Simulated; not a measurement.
**Worked example: self-consistent single point of a (111) slab of Si (cut from a parent of space group no. 227; 6 atoms in the cell) in the unnamed code**

Computed with PBEsol, default PAW files made with PBE (plane waves; the unnamed code).

Input:

Unnamed-code input:
```yaml
crystal:
  lattice:
    - [3.82877700, 0.00000000, 0.00000000]
    - [1.91438800, 3.31581800, 0.00000000]
    - [0.00000000, 0.00000000, 22.59698400]
  atoms:
    - { symbol: Si, position: [0.25000000, 0.25000000, 0.30977600] }
    - { symbol: Si, position: [0.25000000, 0.25000000, 0.41353700] }
    - { symbol: Si, position: [0.58333300, 0.58333300, 0.44812100] }
    - { symbol: Si, position: [0.58333300, 0.58333300, 0.55188300] }
    - { symbol: Si, position: [0.91666700, 0.91666700, 0.58646700] }
    - { symbol: Si, position: [0.91666700, 0.91666700, 0.69022400] }
basis:
  ecutwfc: 420.0 eV
kpoints:
  mp_grid: { grid: [7, 7, 1] }
hamiltonian:
  xc: pbesol
  pseudopotentials: { kind: paw }
scf:
  occupations: { method: fermi_dirac, width: 0.01 eV }
output:
  forces: true
  eigenvalues: true
  stress: true
```

Output (repeated stretches shortened):

```
WARN the atoms were moved onto the symmetric positions of the space group found under crystal.symmetry.tolerance 1.0e-5 (fractional …
WARN dft: RAYON_NUM_THREADS=1 ignored (pool sized by the plan → 1); use --threads N
Pseudopotentials: kind: paw
Pseudopotential: Si, paw, valence charge 4
Crystal: 6 atoms, lattice volume = 286.881 Å³
Basis set: ecut = 420 eV, 5631 PW (Γ), exchange–correlation on 54×54×320 points (8 copies of the dense FFT grid, shifted against one another)
Bands: 18, of which v1, the nominal top of the filled ones, is band 12 counted from 1 (11 counted from 0)
Symmetry: 12 space group operations
Space group: P-3m1 (ITA 164), of the structure as read, at distance tolerance 6.6e-5 Å
k-points: 8 of 49
PAW frozen core: Si, regenerated for the run's functional, and the local potential with it
Initial density: superposition of atomic densities (neutral atoms: chi_scale 0, normalization atom), corrected by the library's trained network
Initial wavefunctions: pseudopotential atomic-orbital guess
Eigensolver: davidson
Functional: x = pbesol(κ = 0.804, μ = 0.12345679012345678), c = pbesol(β = 0.046)
SCF iter   1: F=—  HF=-3724.293185 eV  |F-HF|=—  |Δ(HF+E_count)|=         —  Δρ=2.93e-3  dr2=1.42e-1  ethr=1.77e-3  ⟨swp⟩=9.4  Hψ=1108  notcnv=0
all-band conjugate gradients solve this SCF's bands
preconditioner: auto → LDOS
SCF iter   2: F=—  HF=-3724.271201 eV  |F-HF|=—  |Δ(HF+E_count)|=   2.20e-2  Δρ=1.56e-3  dr2=1.39e-2  ethr=5.90e-4  ⟨swp⟩=3.8  Hψ=341  notcnv=0  defer=9
SCF iter   3: F=—  HF=-3724.269209 eV  |F-HF|=—  |Δ(HF+E_count)|=   1.99e-3  Δρ=7.07e-4  dr2=6.85e-3  ethr=5.80e-5  ⟨swp⟩=2.9  Hψ=289  notcnv=0  defer=9
SCF iter   4: F=—  HF=-3724.267958 eV  |F-HF|=—  |Δ(HF+E_count)|=   1.25e-3  Δρ=1.33e-4  dr2=1.22e-4  ethr=2.85e-5  ⟨swp⟩=3.4  Hψ=272  notcnv=0  defer=9
SCF iter   5: F=—  HF=-3724.267975 eV  |F-HF|=—  |Δ(HF+E_count)|=   1.69e-5  Δρ=6.71e-5  dr2=5.12e-5  ethr=5.07e-7  ⟨swp⟩=2.4  Hψ=229  notcnv=0  defer=9
SCF iter   6: F=—  HF=-3724.268028 eV  |F-HF|=—  |Δ(HF+E_count)|=   5.34e-5  Δρ=1.56e-5  dr2=1.95e-6  ethr=2.13e-7  ⟨swp⟩=2.4  Hψ=213  notcnv=0  defer=9
SCF iter   7: F=-3724.268029 eV  HF=-3724.268029 eV  |F-HF|=1.04e-7  |Δ(HF+E_count)|=   4.85e-7  Δρ=3.84e-6  dr2=4.48e-8  ethr=4.17e-10  ⟨swp⟩=10.2  Hψ=901  notcnv=0
SCF 1 converged in 7 iterations: F = -3724.268029 eV  dr2 = 4.48e-8
SCF converged after 7 iterations
Free energy (F): -3724.268029 eV
Harris-Foulkes:  -3724.268029 eV  (|F-HF|=1.04e-7)
Internal energy: -3724.266858 eV  (E = F + TS)
E sigma→0 (E₀):  -3724.267443 eV
Entropy (-TS):   -0.001171 eV (-0.195 meV/atom)
Fermi energy:    -0.505801 eV
--- Per-component energies (eV) ---
  E_band       = -118.223014
  E_kinetic    = 228.428960
  E_local      = -5066.977613  (includes V_loc(G=0)·N_el)
  E_nonlocal   = 156.513784
  E_hartree    = 2424.058546
  E_xc         = -321.290729
  E_vxc        = -271.695838  (∫ρ·V_xc dr)
  E_paw        = -2991.386243  (= ΣΔE_a)
  E_vpaw       = -12.611559  (= ΣTr[D̂ρ^β])
  E_aug_tail   = 0.000040  (compensation charges beyond the density's cutoff)
  E_ewald      = 1846.197033
  E_core_change = 0.189364  (= ΣΔE_core)
  E_smearing   = -0.001171  (= −TS)
  E_closure    = -0.000000  (closes the sum)
  Σ components = -3724.268029   (vs F -3724.268029, Δ=0.00e0)
--- Forces (eV/Å), atoms counted from 1 ---
  atom   1  Si    -0.00000000     0.00000000     0.01654334
  atom   2  Si     0.00000000     0.00000000    -0.08793274
  atom   3  Si    -0.00000000    -0.00000000    -0.20384941
  atom   4  Si     0.00000000    -0.00000000     0.20384941
  atom   5  Si    -0.00000000    -0.00000000     0.08793274
  atom   6  Si     0.00000000    -0.00000000    -0.01654334
  max |Σ_I F_I| component: 7.40e-17 eV/Å
--- Stress (GPa, compression-positive) ---
       -2.500898      -0.000000      -0.000000
       -0.000000      -2.500898       0.000000
       -0.000000       0.000000       0.379162
  P = ⅓ Tr σ = -1.5409 GPa (-15.409 kbar)
  The stress holds the Pulay correction. Without it, at fixed plane waves, as pw.x and ABINIT print it: P = -1.5517 GPa
--- Band table (eV; the first three rows and the last of 8) ---
  k-point 0: bands = ["-11.9474", "-10.9705", "-8.4223", "-7.6581", "-4.9972", "-2.7284", "-1.2492", "-1.2492", "-1.0044", "-0.6866", "-0.6866", "1.4883", "1.9417", "1.9417", "2.0784", "2.4210", "2.4210", "3.0327"]
  k-point 1: bands = ["-11.7109", "-10.7399", "-8.2587", "-7.4793", "-4.9013", "-2.8749", "-2.6393", "-1.9278", "-1.7130", "-1.0667", "-1.0296", "1.0838", "1.3755", "1.9555", "2.1549", "2.3290", "2.6091", "3.0457"]
  k-point 2: bands = ["-11.0236", "-10.0800", "-7.8970", "-7.0324", "-5.4036", "-4.5257", "-3.7152", "-2.3921", "-2.0712", "-1.6366", "-1.4489", "-0.4893", "0.0921", "1.2412", "1.6216", "1.9148", "1.9313", "3.1439"]
  k-point 7: bands = ["-9.4384", "-8.7476", "-8.2723", "-6.9485", "-5.9792", "-5.7693", "-4.3567", "-4.1976", "-3.2599", "-1.6032", "-1.5728", "-1.1714", "-0.9102", "-0.4118", "-0.1144", "2.7747", "2.8153", "3.6028"]
```

The run converged in 7 iterations.

The starting cell has typed, rounded lattice constants, without a prior relaxation at this level. The slab is cut from that crystal, and its faces are unrelaxed. Its lattice was rescaled by up to half a per cent. Spin polarisation is off, though cut faces can carry moments; the slab shows no gap.
